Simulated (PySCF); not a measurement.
PySCF 2.14.0, HF/def2-svp: W(NH)2(OMe)(NH2) (C[O][W](=[NH])(=[NH])[NH2]), 13 atoms. The geometry is a generated start, not checked to be a minimum at this level.

* **task**: energy and gradient
* **basis**: def2-svp
* **mol.max_memory**: 7000 MB
* **mf.init_guess**: minao (default)
* **mf.DIIS**: CDIIS (default)
* **mf.diis_space**: 8 (default)
* **mf.conv_tol**: 1e-09 (default)
* **effective core potentials**: those of the basis set, past Kr
* **basis functions (reference run)**: 137

```xyz
13

W     -0.5859     0.4264    -0.0903
N     -2.0363    -0.6112    -0.2536
H     -2.8918    -1.0747    -0.5680
N     -0.5491     1.7155    -1.3312
H     -0.6952     2.3296    -2.1352
O      0.9835    -0.5831    -0.0585
C      1.9487    -1.5469    -0.3316
H      2.2020    -1.5422    -1.4047
H      2.8647    -1.3430     0.2437
H      1.5789    -2.5501    -0.0603
N     -0.8031     1.3745     1.6825
H     -1.3920     1.0345     2.4525
H     -0.6244     2.3708     1.8547
```
Charge 0, spin multiplicity 1.

The reference run uses exact four-centre integrals. Each setting ran once; only counts and results are compared.

Settings tried, all else as in the reference:
- density fitting
- density fitting, auxbasis = autoaux
- density fitting, auxbasis = def2-universal-jfit
- density fitting of J alone, exact K

Task: Which of these stay within 1.0 meV/atom in energy, 10 meV/Å in forces (largest component) of the reference run?

Result: Within it: density fitting of J alone, exact K; density fitting; density fitting, auxbasis = autoaux. Outside: density fitting, auxbasis = def2-universal-jfit.

| setting | energy against the reference | difference in forces (largest component) |
|---|---|---|
| density fitting of J alone, exact K | −0.21 meV/atom | 0.29 meV/Å |
| density fitting | +0.34 meV/atom | 0.90 meV/Å |
| density fitting, auxbasis = autoaux | +0.50 meV/atom | 2.8 meV/Å |
| density fitting, auxbasis = def2-universal-jfit | +94 meV/atom | 170 meV/Å |

Total energies are compared; such shifts often cancel in part in energy differences. def2-universal-jfit is made for Coulomb alone and misses functions that exchange needs. No test of the SCF solution's stability was run. Also tried and not ranked: density fitting, auxbasis = def2-universal-jkfit (same energy as a listed run); COSX exchange (sgx_fit, pjs) with fitted J, mf.with_df.grids_level_i = 1, mf.with_df.grids_level_f = 1 (gradient came out as NaN); COSX exchange (sgx_fit, pjs) with fitted J, mf.with_df.grids_level_i = 1, mf.with_df.grids_level_f = 2 (default) (gradient came out as NaN); COSX exchange (sgx_fit, pjs) with fitted J, mf.with_df.grids_level_i = 1, mf.with_df.grids_level_f = 3 (gradient came out as NaN); COSX exchange (sgx_fit, pjs) with fitted J, mf.with_df.grids_level_i = 1, mf.with_df.grids_level_f = 4 (gradient came out as NaN). The tolerance is a choice made for this comparison.
